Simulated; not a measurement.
Base system: TiAl (space group P4/mmm, No. 123; a = 2.824 Å, c = 4.075 Å; relaxed with 0.1 eV smearing). Axes: x, y, z lie along a, b, c of the conventional cell.

Method: plane-wave PAW DFT at the PBE level (unnamed code 420 eV), no spin-orbit coupling, earlier PAW set.

Base values:

| Item | Value |
|---|---|
| Shortest interatomic distance | 2.824 Å |

It is then changed as follows: compressive biaxial strain of 0.72 % in the plane normal to [001], as in epitaxy on a mismatched substrate; the out-of-plane cell vector and the atoms relax.

### Question
Estimate the effect on the out-of-plane strain.

### Answer
The out-of-plane strain amounts to +0.71 %.

### Question
Predict the new in-plane stress.

### Answer
The mean in-plane stress (compression positive) comes out as +1.3 GPa.

No phonon test of stability was made. The final runs are not spin-polarised.
